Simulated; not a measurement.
A (0001) superlattice of 6 layers of AlN and 6 of GaN (both in the wurtzite type), in-plane lattice that of SiC; the cell holds Al6N12Ga6. The layers are 15.2 Å (AlN) and 16.0 Å (GaN) thick, and the averaged potential energy of an electron has a slope of +4.8 MV/cm × e in AlN.

The numbers are results of PBE (plane waves to 420 eV, PAW), not measurements. No spin–orbit coupling. Its k-point mesh 9×9×1, Fermi–Dirac width 0.01 eV.

What slope does periodicity ask of GaN, and what drop builds up across AlN?

The potential must return over a period, so the slope in GaN is −(+4.8) × 15.2 / 16.0 = -4.6 MV/cm × e if the steps at the two interfaces cancel; the supercell shows -4.2. The drop across AlN is 0.73 eV.
